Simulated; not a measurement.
Consider InP in the zinc blende structure (space group F-43m, No. 216).

```
CELL_PARAMETERS angstrom
      0.00000     2.97990     2.97990
      2.97990     0.00000     2.97990
      2.97990     2.97990     0.00000
ATOMIC_POSITIONS crystal
  P  0.75000 0.75000 0.75000
  In 0.00000 0.00000 0.00000
```

Cartesian axes are those of the cell as printed.

The values are results of PBE, scalar-relativistic without spin-orbit coupling, earlier PAW set, not measurements.

The change: tensor shear ε_xz = +1.42 % (engineering shear γ = 0.0284), atoms relaxed at fixed cell.

**Question.** Predict the stress tensor and what it implies for the stiffness.

**Answer.** Stress of the strained cell less that of the base (GPa, compression positive):
```
   0.02    0.00   -1.18
   0.00    0.00    0.00
  -1.18    0.00    0.02
```

Then −Δσ/γ with γ = 2ε = 0.0284 gives secant stiffness values (nonlinear terms included at this strain): C55 ≈ 41 GPa.

Whether these cells are dynamically stable was not tested.
